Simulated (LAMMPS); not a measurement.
Impacts of C atoms on a fresh (001) slab of Si (diamond structure) at 300 K, 0° from the normal (azimuth 0°), up to 40 at each energy; slab depth and time followed grow with the energy.

Model: classical MD, pair style tersoff/zbl, file SiC.tersoff.zbl, run in LAMMPS.

```
energy (eV)  mean depth of stopped ions (Å)
-----------  ------------------------------
20                                     2.07
100                                    5.51
200                                    13.6
```

### Question
Fit a power law, ln y = a + b ln x, to these rows (x is the first column, y the second) and predict the run at x = 50.

### Answer
Least squares gives a = -1.6754 and b = 0.7807. At x = 50 the fit predicts 3.97 Å. The run itself gave 3.6 ± 0.8 Å, so the fit is 11 % high, within the run's error.

Caution: depths under zero lie above the old surface, the extra atoms can include the ion, and sites are counted after a short relaxation.

Caution: no electronic stopping, which lengthens ranges.

Caution: the (001) face starts bulk-cut, without dimer rows.

Caution (3 of the 4 runs): some ions came near the held bottom, so the tail is cut.
